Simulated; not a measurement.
For MoRh (Pmma), PBEsol, DFPT electron-phonon coupling, linearised Boltzmann equation gives a transport coupling λ_tr = 0.503 and a Drude plasma energy ħω_p = 6.77 eV along x (a = (4.38, 0.00, 0.00) Å; b = (0.00, 2.72, 0.00) Å; c = (0.00, 0.00, 4.78) Å).

Task: Estimate the resistivity at 300 K from the high-temperature formula ρ = 2π λ_tr k_B T / (ħ ε₀ ω_p²), and say how the full Boltzmann solution compares.

Result: The scattering rate is 1/τ = 2π λ_tr k_B T/ħ = 1.24e14 s⁻¹ and ω_p = 1.03e16 s⁻¹, so ρ ≈ 13.3 μΩ·cm. The Boltzmann solution gives 11.6 μΩ·cm, 0.88 times the estimate; it lies lower because k_BT is not large against the phonon energies and the solution lets the distribution adjust.

A metal at this level (no band gap). Only scattering by harmonic phonons is included (no impurities, grain boundaries, electron-electron scattering or thermal expansion). Spin-orbit coupling is left out. Halving the electron mesh (20x32x20) moves the resistivity by up to 6 % at 300 K, the transport coupling by up to 2.6 %. Smearing 0.20 eV; phonons on a 3x5x3 q mesh, which this run doesn't test.

Computed structure with no diffraction record at hand here (it may be known, metastable or hypothetical): MoRh (Pmma).
